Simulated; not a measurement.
# A computed series for GaP: thickness series

Take GaP in the zinc blende structure (space group F-43m, No. 216; a = 5.5064 Å) as the base. Axes: x, y, z lie along the cube axes.

Free-standing slabs (2 atom(s) a layer) normal to [110] with 15 Å of vacuum; in-plane cell held at bulk.

Level of theory: PBE (PAW, no spin-orbit coupling), earlier PAW set.

Notes on the quantities. layer's space group: with vacuum.

```
change    smallest direct gap  band gap  layer's space group
--------  -------------------  --------  -------------------
base                  1.58 eV   1.58 eV                    –
1 layer                     –      zero        Pmm2 (No. 25)
2 layers              2.05 eV   1.90 eV      Pmn2_1 (No. 31)
3 layers              0.91 eV   0.51 eV        Pmm2 (No. 25)
4 layers              1.86 eV   1.30 eV      Pmn2_1 (No. 31)
5 layers              1.71 eV   1.05 eV        Pmm2 (No. 25)
6 layers              1.75 eV   1.19 eV      Pmn2_1 (No. 31)
7 layers              1.67 eV   1.04 eV        Pmm2 (No. 25)
```

Whether these cells are dynamically stable was not tested. The real GaP has an indirect gap at ambient pressure; PBE orders its close-lying valleys differently. All final runs are without spin polarisation. The zero or small gap of GaP can change with the level of theory.
